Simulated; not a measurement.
Base system: NaYS2 (space group R-3m, No. 166; a = 3.984 Å, c = 20.045 Å (hexagonal axes); a model cell). Axes: x lies along a and z along c of the hexagonal cell.

All numbers come from PBE (PAW, no spin-orbit coupling).

Before the change:

The band gap is 2.32 eV and the smallest direct gap is 3.11 eV.

Perturbation: a pure shear with ε_yz = ε_zy = 0.0225, atoms relaxed at fixed cell.

Question: How does this affect the band gap?

Answer: The band gap shrinks by 0.04 eV (2.32 eV → 2.28 eV).

Question: What does the calculation give for the energy relative to the base after the change?

Answer: The energy increases by 3.5 meV/atom.

Question: Predict the new stress.

Answer: The stress (xx, yy, zz, yz, xz, xy; compression positive) amounts to (-0.09, 0.29, 0.20, -1.12, 0.00, 0.00) GPa.

Question: How does this affect the smallest direct gap?

Answer: The smallest direct gap drops by 0.03 eV (3.11 eV → 3.08 eV).

The cells carry an imposed strain or load. Stability against distortions was not tested.
